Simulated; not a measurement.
## Amorphous Zr₂₀O₄₁Zn

Preparation: random packing, a CHGNet melt and quench, and a DFT relaxation. O atoms were pushed apart under 1.9 Å during the dynamics, to hinder bonds among them. The hot cell started wider than the set density and was brought back towards it in steps. It is the lowest in DFT energy of 2 quenches. It is a model cell: composition and starting density were chosen by hand, and all elements were melted together. No dispersion term was used.

Methods: PBE, scalar-relativistic without spin-orbit coupling; r2SCAN, scalar-relativistic without spin-orbit coupling; HSE06, scalar-relativistic without spin-orbit coupling. Geometry, pressure, stress and energy are those of the PBE run. Its sampling: a 2×2×2 Γ-centred mesh; Fermi-Dirac width 0.02 eV; no spin polarisation. Other functionals are single points at the zone centre (r2SCAN at 500 eV; exact exchange cut at the cell's faces), free to take moments where seeds were set. At PBE the levels at the filled edge of the gap are localised (band-tail or defect states).

```yaml
number_of_atoms_in_the_cell: 62
Density (held, not predicted): 5.30 g/cm³
volume_per_atom: 12.85 Å³
Pressure on a 2×2×2 Γ-centred mesh: 0.30 GPa
Largest force and stress component on that mesh (the relaxation ran on the zone centre alone): 0.11 eV/Å and 0.3 GPa
Energy relative to monoclinic ZrO2 + wurtzite ZnO (lowest mix at this level among the phases computed, not always the ambient ones): 0.177 eV/atom
Level gap on a 2×2×2 Γ-centred mesh (PBE): 3.48 eV
Level gap at the zone centre (PBE): 3.54 eV
Level gap at the zone centre (r2SCAN): 3.96 eV
Level gap at the zone centre (HSE06): 5.04 eV
```

Neighbours within Zr-Zr 3.41 Å, Zr-O 2.82 Å, Zr-Zn 3.05 Å, O-O 1.58 Å, O-Zn 2.26 Å, Zn-Zn 2.68 Å count as bonded. Two cations that share two anions don't count as bonded, nor two that share one unless they lie closer than Zr-Zr 3.32 Å, Zr-Zn 2.96 Å, Zn-Zn 2.61 Å.

```
Property                                                          Result
---------------------------------  -------------------------------------
Mean coordination of Zr by anions   6.40 (1 with 5, 10 with 6, 9 with 7)
Mean coordination of O             3.22 (4 with 2, 24 with 3, 13 with 4)
Mean coordination of Zn by anions                        4.00 (1 with 4)
Mean Zr-O bond                     2.170 Å (spread 0.160 Å, 128 counted)
Mean O-Zn bond                       2.077 Å (spread 0.100 Å, 4 counted)
```

Its density started from a set value of 5.30 g/cm³. Cooling (nominally 300 K/ps over its main leg) ran many orders faster than in experiment, which tends to leave more defects and strain. A cell of this size samples the disorder only roughly. The volume was held where the preparation left it and the shape relaxed, at a PBE pressure of 0.3 GPa.
